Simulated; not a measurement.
A 84-atom cell of Ta on the Si site in beta Si3N4, charge +1, off equilibrium (a step of a relaxation). Computed with PBE, PAW (plane waves to 420 eV). 2×2×2 shifted k-points, no spin polarisation. The relaxation began from host sites, with small random moves.

```
84
Lattice="7.664 0.000 0.000 0.000 13.274 0.000 0.000 0.000 8.780" Properties=species:S:1:pos:R:3 pbc="T T T"
Ta     0.311     2.720     0.732
Si     1.407     5.567     0.732
Si     1.603     8.209     2.202
Si     2.217    11.725     0.732
Si     2.525     1.098     2.239
Si     3.598     3.932     2.204
Si     4.042     9.338     0.731
Si     5.215    12.099     0.729
Si     5.425     1.492     2.225
Si     5.971     5.209     0.733
Si     6.258     7.834     2.206
Si     7.443    10.589     2.197
N     -0.055     4.604     0.727
N     -0.006     8.861     2.197
N      1.129     2.146     2.360
N      1.381    11.289     2.197
N      1.451     6.459     2.209
N      2.398     0.211     0.736
N      2.444     8.632     0.732
N      2.705     4.362     0.731
N      3.852     2.213     2.203
N      3.822    11.066     0.731
N      4.849     8.844     2.201
N      5.177     4.679     2.188
N      5.234    13.053     2.198
N      6.183     6.910     0.732
N      6.229     1.928     0.729
N      6.636    11.095     0.731
Si     0.211     2.696     3.724
Si     1.387     5.484     3.661
Si     1.597     8.180     5.121
Si     2.231    11.701     3.667
Si     2.460     1.131     5.126
Si     3.616     3.933     5.121
Si     4.044     9.325     3.667
Si     5.215    12.094     3.667
Si     5.431     1.515     5.118
Si     6.044     5.117     3.659
Si     6.272     7.797     5.123
Si     7.442    10.573     5.121
N     -0.009     4.419     3.642
N     -0.008     8.845     5.119
N      1.045     2.171     5.121
N      1.379    11.267     5.122
N      1.410     6.432     5.120
N      2.465     0.160     3.681
N      2.442     8.634     3.665
N      2.794     4.441     3.662
N      3.832     2.207     5.122
N      3.834    11.045     3.668
N      4.856     8.808     5.121
N      5.213     4.647     5.123
N      5.246    13.064     5.120
N      6.247     6.844     3.652
N      6.287     1.977     3.659
N      6.634    11.084     3.660
Si     0.209     2.693     6.518
Si     1.389     5.485     6.581
Si     1.603     8.207     8.041
Si     2.232    11.701     6.577
Si     2.524     1.095     8.010
Si     3.601     3.938     8.038
Si     4.045     9.324     6.577
Si     5.216    12.094     6.574
Si     5.421     1.497     8.010
Si     6.049     5.116     6.589
Si     6.262     7.833     8.037
Si     7.444    10.590     8.046
N     -0.006     4.418     6.597
N     -0.005     8.862     8.047
N      1.119     2.137     7.884
N      1.382    11.286     8.047
N      1.449     6.458     8.035
N      2.461     0.158     6.567
N      2.443     8.630     6.578
N      2.795     4.445     6.580
N      3.845     2.215     8.037
N      3.835    11.043     6.577
N      4.849     8.840     8.043
N      5.183     4.674     8.059
N      5.236    13.057     8.041
N      6.250     6.841     6.592
N      6.287     1.977     6.575
N      6.635    11.085     6.583
```

**Question.** Which atoms (counted from 1) feel the largest forces, and how much energy is released by the end of this relaxation?

**Answer.** 
```csv
atom,Fx,Fy,Fz,size (eV/Å)
Ta1,0.28,0.23,0.03,0.36
Si3,-0.03,-0.25,-0.01,0.25
Si29,0.08,0.05,-0.23,0.25
Si9,-0.07,0.24,-0.01,0.25
N27,-0.21,-0.12,-0.02,0.25
Si61,-0.08,0.23,0.02,0.25
Si57,0.13,0.08,0.19,0.25
Si65,-0.06,0.22,0.07,0.24
N71,0.09,-0.06,-0.20,0.23
```
Relaxation lowers the energy by 0.019 eV.
